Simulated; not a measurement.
A structure of (In,Rh)2O3 alloy cell In5Rh7O18 (corundum start) off equilibrium:

```
CELL_PARAMETERS angstrom
      5.40943     0.00000     0.00000
     -2.70472     4.68471     0.00000
      0.00000     0.00000    13.97543
ATOMIC_POSITIONS crystal
  Rh 0.00000 0.00000 0.85722
  In 0.66667 0.33333 0.18366
  Rh 0.33333 0.66667 0.51375
  In 0.00000 0.00000 0.36933
  In 0.66667 0.33333 0.69161
  Rh 0.33333 0.66667 0.00975
  Rh 0.00000 0.00000 0.14473
  Rh 0.66667 0.33333 0.49443
  In 0.33333 0.66667 0.81291
  Rh 0.00000 0.00000 0.64685
  Rh 0.66667 0.33333 0.98871
  In 0.33333 0.66667 0.30302
  O  0.02213 0.64155 0.42122
  O  0.71830 0.99975 0.75169
  O  0.34892 0.33365 0.07448
  O  0.61941 0.97787 0.42122
  O  0.28145 0.28170 0.75169
  O  0.98473 0.65108 0.07448
  O  0.98280 0.33238 0.57972
  O  0.64847 0.66419 0.92306
  O  0.28732 0.00160 0.24451
  O  0.66762 0.65041 0.57972
  O  0.33581 0.98428 0.92306
  O  0.99840 0.28573 0.24451
  O  0.34959 0.01720 0.57972
  O  0.01572 0.35153 0.92306
  O  0.71427 0.71267 0.24451
  O  0.35845 0.38059 0.42122
  O  0.00025 0.71855 0.75169
  O  0.66635 0.01527 0.07448
```

Level of theory: PBE (plane waves to 420 eV, PAW). Spin–orbit coupling is left out. Its k-point mesh 5×5×2, Fermi–Dirac width 0.01 eV.

**Question.** What forces act on the atoms (eV/Å, in the order given), and what is the pressure?

**Answer.** 
```tsv
atom	Fx	Fy	Fz
Rh1	0.000	0.000	-0.205
In2	0.000	0.000	-0.047
Rh3	0.000	0.000	-0.638
In4	0.000	0.000	-0.289
In5	0.000	0.000	0.167
Rh6	0.000	0.000	0.188
Rh7	0.000	0.000	-0.380
Rh8	0.000	0.000	-0.805
In9	0.000	0.000	0.093
Rh10	0.000	0.000	0.408
Rh11	0.000	0.000	-0.329
In12	0.000	0.000	-0.200
O13	0.167	-0.178	0.194
O14	0.073	-0.008	-0.069
O15	0.310	0.127	0.521
O16	-0.237	-0.056	0.194
O17	-0.043	-0.060	-0.069
O18	-0.045	-0.332	0.521
O19	-0.194	0.024	0.366
O20	-0.341	-0.115	-0.473
O21	-0.221	0.010	0.140
O22	0.076	-0.180	0.366
O23	0.270	-0.238	-0.473
O24	0.102	-0.197	0.140
O25	0.118	0.156	0.366
O26	0.070	0.353	-0.473
O27	0.120	0.187	0.140
O28	0.071	0.234	0.194
O29	-0.030	0.067	-0.069
O30	-0.265	0.205	0.521
```

Pressure: -0.70 GPa.
